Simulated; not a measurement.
**Foreign atoms on the Cu site of Cu (fcc): r2SCAN energies against size misfit**

Each row is the r2SCAN formation energy in eV of one foreign atom X on a Cu site (X_Cu), against the perfect crystal and the reservoirs in brackets. Δr is the covalent radius of X less that of Cu (Cordero and co-workers, 2008), a crude measure of size in ionic or metallic hosts. An elastic picture makes the cost grow as Δr²; charge, bonding and the reservoirs' own cohesion aren't in it, and the scatter shows how much they weigh.

All numbers come from an electronic-structure code, plane waves with PAW, the program's default PAW set, cutoff 500 eV. The structures are at rest with PBE, within the held lattices; other levels are single points on them. Neutral cells; Fermi-Dirac smearing of at most 0.10 eV in the solids, energies taken to zero width. The lattices are those relaxed with PBE, so at other levels the solids can be strained. A dispersion term (D3(BJ), or D4 for r2SCAN) was computed beside these levels and is taken off wherever the name lacks it. The PAW files were made for PBE and serve at the other functionals too. Space groups of crystals are read within 0.01 Å. Static lattices, no vibrational contributions. The runs are scalar-relativistic, without spin-orbit coupling. No correction for cell size. Mesh and cell size may move defect energies by 0.1 eV or more.
- A cell is symmetric and got no random move, so less symmetric positions weren't tried (all rows).
- A relaxation starts from a structure prepared with the learned potential CHGNet (all rows).
- A relaxation runs on a coarser mesh than the energies (all rows).

```tsv
system	Δr (Å)	Δr² (Å²)	r2SCAN
1. Re_Cu (64 sites; Re (hcp))	0.19	0.036	1.99
2. Hf_Cu (64 sites; Hf (hcp))	0.43	0.185	0.08
3. Mo_Cu (64 sites; Mo (bcc))	0.22	0.048	1.91
4. Ta_Cu (64 sites; Ta (bcc))	0.38	0.144	[?]
5. Zn_Cu (64 sites; Zn (hcp))	-0.10	0.010	-0.40
6. W_Cu (64 sites; W (bcc))	0.30	0.090	2.23
7. Si_Cu (64 sites; Si (diamond))	-0.21	0.044	-0.27
8. In_Cu (64 sites; In (I4/mmm))	0.10	0.010	-0.04
```

Task: Use a least-squares line through the complete rows, the r2SCAN energy on Δr², to estimate the missing value.

Result: With x = Δr² and y = the r2SCAN energy, the seven complete rows give Σx = 0.423, Σy = 5.50, Σx² = 0.048061, Σxy = 0.36254. The slope is b = (nΣxy − ΣxΣy)/(nΣx² − (Σx)²) = 1.341 and the intercept a = (Σy − bΣx)/n = 0.705 eV. The fitted rows themselves scatter about the line by 1.10 eV (root mean square; median size 1.12), most for row 6 (1.40). For row 4, x = 0.144 gives y = 0.705 + (1.341) × (0.144) = 0.90 eV. The run itself gives 1.11 eV, so the line misses by 0.21 eV. Over all rows the energies spread by 1.04 eV about their mean and by 1.03 eV about the line, so about 1 % of their variance goes with the size misfit; so few rows show no cause.
